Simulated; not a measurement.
A 96-atom cell of Sb on the N site in wurtzite AlN, charge 0, off equilibrium (a step of a relaxation). All values below come from PBE, PAW (plane waves to 420 eV). 2×2×2 shifted k-points, no spin polarisation. The relaxation began from host sites, with small random moves. Other starts of this defect can end lower.

```
96
Lattice="9.391 0.000 0.000 0.000 10.844 0.000 0.000 0.000 10.036" Properties=species:S:1:pos:R:3 pbc="T T T"
Al     0.043     1.784     5.003
Al    -0.010     3.844     2.578
Al     1.734     0.756     2.541
Al     1.564     4.527     5.002
Sb     0.030     1.833     1.931
N     -0.004     3.619     4.391
N      1.549     0.921     4.405
N      1.544     4.526     1.918
Al     0.016     1.846     9.850
Al     0.002     3.622     7.505
Al     1.567     0.908     7.518
Al     1.602     4.531     9.991
N     -0.001     1.809     6.911
N      0.011     3.603     9.434
N      1.579     0.864     9.452
N      1.569     4.521     6.926
Al    -0.006     7.229     5.002
Al    -0.046     9.026     2.510
Al     1.567     6.336     2.489
Al     1.567     9.938     4.999
N      0.003     7.229     1.895
N     -0.001     9.042     4.415
N      1.563     6.328     4.404
N      1.589     9.864     1.915
Al    -0.006     7.228    10.020
Al     0.003     9.033     7.506
Al     1.568     6.323     7.518
Al     1.562     9.889    10.019
N      0.003     7.224     6.924
N      0.003     9.030     9.429
N      1.573     6.326     9.430
N      1.571     9.936     6.921
Al     3.129     1.809     5.000
Al     3.120     3.654     2.526
Al     4.696     0.901     2.504
Al     4.701     4.511     5.005
N      3.169     1.839     1.938
N      3.129     3.612     4.408
N      4.690     0.897     4.410
N      4.689     4.516     1.896
Al     3.163     1.806    10.064
Al     3.133     3.620     7.513
Al     4.700     0.901     7.516
Al     4.695     4.512    10.024
N      3.128     1.803     6.923
N      3.137     3.614     9.433
N      4.704     0.906     9.430
N      4.702     4.519     6.918
Al     3.137     7.228     5.002
Al     3.139     9.034     2.496
Al     4.697     6.327     2.502
Al     4.694     9.946     5.008
N      3.140     7.225     1.900
N      3.131     9.034     4.404
N      4.694     6.330     4.405
N      4.696     9.940     1.907
Al     3.135     7.222    10.025
Al     3.133     9.042     7.510
Al     4.694     6.331     7.508
Al     4.697     9.944    10.028
N      3.133     7.236     6.919
N      3.131     9.028     9.424
N      4.696     6.330     9.422
N      4.703     9.941     6.922
Al     6.263     1.806     5.002
Al     6.234     3.649     2.473
Al     7.665     0.829     2.599
Al     7.828     4.515     5.002
N      6.246     1.803     1.944
N      6.265     3.621     4.409
N      7.836     0.936     4.416
N      7.771     4.513     1.880
Al     6.284     1.796     9.983
Al     6.258     3.615     7.520
Al     7.820     0.910     7.510
Al     7.835     4.549     9.985
N      6.253     1.810     6.915
N      6.264     3.611     9.424
N      7.801     0.940     9.409
N      7.825     4.512     6.923
Al     6.261     7.226     4.997
Al     6.251     9.035     2.502
Al     7.816     6.330     2.493
Al     7.825     9.932     5.005
N      6.262     7.224     1.903
N      6.256     9.031     4.412
N      7.829     6.321     4.413
N      7.848     9.930     1.931
Al     6.261     7.233    10.025
Al     6.255     9.036     7.516
Al     7.819     6.325     7.508
Al     7.793     9.909    10.015
N      6.260     7.228     6.912
N      6.258     9.030     9.431
N      7.827     6.328     9.433
N      7.825     9.943     6.914
```

Task: Which atoms (counted from 1) feel the largest forces, and how much energy is released by the end of this relaxation?

Result: 
```csv
atom,Fx,Fy,Fz,size (eV/Å)
Al9,-0.14,-1.21,-6.55,6.66
Al3,5.55,-2.74,2.01,6.51
Al2,-0.67,5.74,1.55,5.98
Al67,-4.79,-2.85,1.27,5.72
N14,0.11,1.84,-1.54,2.40
```
Relaxation lowers the energy by 4.67 eV.
